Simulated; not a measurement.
# MoTe2, response to strain

The parent structure is MoTe₂ (space group P6_3/mmc, No. 194; a = 3.4340 Å, c = 13.3294 Å; layered, stacked along the Cartesian z axis). This cell was relaxed at the level of theory below, which makes it clearly smaller than the measured one, both in the plane and along the stacking; the gaps belong to this compressed cell. Axes: x lies along a and z along c of the hexagonal cell.

Strains are applied to the cell and any free atomic positions relax.

Level of theory: PBEsol-D3(BJ), PAW, cutoff 420 eV, no spin-orbit coupling.

Notes on the quantities. pressure: mean of the normal stresses, compression positive. largest internal atomic displacement: at +0.60 % the atoms also move, but too little to be listed.

```tsv
change	pressure	largest internal atomic displacement	band gap	smallest direct gap
base	0.00 GPa	–	0.33 eV	0.79 eV
uniaxial strain ε_zz = +0.60 %	-0.30 GPa	–	0.38 eV	0.81 eV
uniaxial strain ε_zz = +1.20 %	-0.57 GPa	0.017 Å	0.44 eV	0.84 eV
uniaxial strain ε_zz = +1.80 %	-0.80 GPa	0.026 Å	0.49 eV	0.87 eV
uniaxial strain ε_zz = +2.40 %	-1.01 GPa	0.036 Å	0.55 eV	0.89 eV
uniaxial strain ε_zz = +3.00 %	-1.19 GPa	0.045 Å	0.60 eV	0.92 eV
```

Spin-orbit coupling, missing from the scalar runs, can matter with Te. Stability against distortions was not tested.
